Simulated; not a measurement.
Step 1 of the relaxation of C on the N site + 1 H in wurtzite GaN, charge +1: positions (Å) and forces (eV/Å). All values below come from PBE, PAW (plane waves to 420 eV). 2×2×2 shifted k-points, spin-polarised from a moment of 1 μB. The relaxation began from the geometry relaxed at the charge before, with small random moves. Other starts of this defect can end lower.

```
97
Lattice="9.6554 0.0000 0.0000 0.0000 11.1491 0.0000 0.0000 0.0000 10.4862" Properties=species:S:1:pos:R:3:forces:R:3 pbc="T T T"
Ga     0.0007     1.7934     5.3080   -0.0947   -1.0042    0.3114
Ga     0.0267     3.7439     2.0130   -0.8092    0.0169   -0.2028
Ga     1.6202     0.9564     2.5954   -0.1599   -0.3255    0.3876
Ga     1.6540     4.6764     5.2856    0.1652    0.0389    0.0267
C     -0.0232     1.8277     1.9606    0.6513    0.6797   -0.4769
N      0.0118     3.6641     4.8810   -0.2125    0.9839    1.1052
N      1.6176     0.8980     4.5950   -0.0774    0.4804    0.0807
N      1.6510     4.7037     1.8705    0.0040    0.2524    0.5294
Ga     0.0048     1.8133    10.4243    0.3674    0.0812    0.3616
Ga    -0.0059     3.7254     7.8618    0.0580    0.1060    0.0216
Ga     1.6259     0.9244     7.8627    0.0895   -0.2053   -0.1684
Ga     1.6301     4.6830    10.4025    0.4640    0.4742   -0.5753
N     -0.0004     1.8418     7.2797   -0.0692    0.0970   -0.1704
N     -0.0143     3.7758     9.8677    0.0495   -0.5254   -0.3344
N      1.6380     0.8903     9.8022   -0.0087    0.5603    0.2303
N      1.6242     4.6639     7.2388   -0.1024   -0.0770    0.1251
Ga    -0.0059     7.4457     5.2290    0.0161   -0.0174    0.0625
Ga     0.0153     9.3234     2.6425   -0.6359   -0.1112   -0.4148
Ga     1.6095     6.5361     2.6079   -0.0335    0.1474   -0.0386
Ga     1.6158    10.2156     5.2342    0.0050   -0.1481    0.1728
N     -0.0046     7.4571     1.9632    0.0884   -0.0880    0.1739
N      0.0012     9.2982     4.5830   -0.0645   -0.0359    0.2835
N      1.6072     6.5107     4.5830   -0.0659   -0.1791   -0.0561
N      1.5925    10.2207     1.9951    0.5878    0.0749   -0.4128
Ga     0.0007     7.4644    10.4840   -0.0774    0.0353   -0.1296
Ga    -0.0057     9.3047     7.8657    0.0917   -0.0843    0.0092
Ga     1.6062     6.5354     7.8471    0.0629   -0.0055    0.0810
Ga     1.6478    10.2167    10.4902   -0.5955   -0.0458    0.1498
N      0.0007     7.4425     7.1996   -0.0717    0.0816   -0.0449
N     -0.0012     9.3164     9.8328    0.1040    0.0821    0.1697
N      1.6177     6.5554     9.8165   -0.0771   -0.1894    0.0178
N      1.6074    10.2144     7.2141    0.0426    0.0568   -0.1323
Ga     3.2189     1.8575     5.2333   -0.1105    0.0148   -0.0115
Ga     3.1994     3.7479     2.5808    0.4147   -0.5151    0.3009
Ga     4.8266     0.9384     2.6161    0.2533   -0.0409    0.1449
Ga     4.8304     4.6469     5.2221   -0.0910    0.0775   -0.0940
N      3.2422     1.8372     1.9626   -0.2375    0.7511   -0.1220
N      3.2090     3.7211     4.5762   -0.0617    0.0349   -0.1801
N      4.8242     0.9349     4.5962    0.0019    0.0202   -0.2090
N      4.8293     4.6568     1.9648   -0.0235   -0.1136    0.0344
Ga     3.2065     1.8906    10.4713    0.2348   -0.6099    0.0513
Ga     3.2356     3.7135     7.8542   -0.0478    0.0799   -0.0912
Ga     4.8312     0.9423     7.8635   -0.0995   -0.1475   -0.0099
Ga     4.8228     4.6620    10.4844    0.0569    0.0462   -0.0065
N      3.2195     1.8676     7.2044    0.0094   -0.0047   -0.0099
N      3.2349     3.7158     9.8232   -0.2111    0.2756   -0.0707
N      4.8244     0.9431     9.8300    0.2199    0.1730    0.1999
N      4.8255     4.6538     7.1903   -0.0045   -0.0106    0.1057
Ga     3.2209     7.4444     5.2267    0.1341   -0.0478    0.0896
Ga     3.2288     9.3082     2.6153   -0.1128   -0.0379    0.0665
Ga     4.8301     6.5171     2.6069    0.0849   -0.0893    0.1089
Ga     4.8289    10.2275     5.2344   -0.0529   -0.0223    0.1701
N      3.2297     7.4467     1.9680   -0.1407    0.0653   -0.0625
N      3.2214     9.2931     4.5853    0.0494    0.0157   -0.0102
N      4.8322     6.5061     4.5828   -0.0994    0.0141   -0.0225
N      4.8295    10.2409     1.9715   -0.1063   -0.0407   -0.0860
Ga     3.2245     7.4584    10.4767    0.0816   -0.1053    0.0280
Ga     3.2191     9.2962     7.8602    0.0926    0.0922   -0.1139
Ga     4.8235     6.5107     7.8485    0.0592   -0.0023    0.0608
Ga     4.8263    10.2349    10.4809    0.1774    0.1334   -0.0512
N      3.2244     7.4411     7.2068   -0.0648    0.0444   -0.1025
N      3.2279     9.3096     9.8343    0.1197   -0.1931   -0.0350
N      4.8310     6.5156     9.8309   -0.1116   -0.0621   -0.0832
N      4.8317    10.2347     7.2130   -0.1060   -0.0473   -0.0395
Ga     6.4328     1.8537     5.2387   -0.1033    0.1264    0.1332
Ga     6.4505     3.6859     2.5976   -0.3115    0.9983    0.3915
Ga     8.0510     0.9941     2.6215   -0.4087   -1.0820    0.3953
Ga     7.9948     4.6794     5.2836    0.0210   -0.0508   -0.0002
N      6.4354     1.9026     1.9774   -0.2602   -0.7989   -0.3573
N      6.4397     3.7226     4.5854    0.1253   -0.1257   -0.1103
N      8.0045     0.9053     4.6110    0.5239    0.3540    0.0191
N      7.9674     4.7116     1.8925    0.7611   -0.2455    0.2784
Ga     6.4709     1.8743    10.4830   -0.5725   -0.1663   -0.0387
Ga     6.4163     3.7186     7.8514    0.0825    0.0212   -0.0830
Ga     8.0268     0.9150     7.8657   -0.0152   -0.0180   -0.0886
Ga     7.9778     4.6726    10.4088    0.0344    0.7046   -0.2018
N      6.4290     1.8650     7.2121    0.1349    0.0473   -0.0113
N      6.4156     3.7177     9.8160   -0.1123   -0.0259   -0.0425
N      8.0505     0.9363     9.8286   -0.3778   -0.0425   -0.3119
N      8.0357     4.6689     7.2397   -0.0471   -0.1191    0.0340
Ga     6.4316     7.4478     5.2284   -0.1050   -0.0472    0.1292
Ga     6.4277     9.3025     2.6146   -0.0809   -0.1090    0.1599
Ga     8.0393     6.5370     2.6055   -0.0235    0.0437   -0.0028
Ga     8.0404    10.2152     5.2398   -0.0667   -0.1213    0.0037
N      6.4265     7.4498     1.9616   -0.0192   -0.0110    0.0280
N      6.4273     9.2944     4.5943    0.0593   -0.0079   -0.1338
N      8.0398     6.5093     4.5846    0.1259   -0.1050   -0.0642
N      7.9976    10.2074     1.9730    0.6208    0.5091    0.2332
Ga     6.4264     7.4573    10.4757    0.1254    0.0568    0.0034
Ga     6.4340     9.2961     7.8619   -0.0461    0.0502   -0.0100
Ga     8.0378     6.5385     7.8496    0.0762    0.0079    0.0975
Ga     8.0514    10.2611    10.5115   -0.1127   -0.6012   -0.1796
N      6.4282     7.4445     7.2081   -0.0114   -0.0262   -0.1382
N      6.4312     9.3059     9.8270    0.1098    0.1932    0.1393
N      8.0434     6.5582     9.8148   -0.0428   -0.3218    0.0791
N      8.0458    10.2119     7.2109   -0.0622    0.1096   -0.0102
H      0.0073     3.4917     3.9061   -0.0216   -0.1518   -1.4323
```

The cell's energy here lies 0.41 eV above the relaxed end, reached after 6 steps.
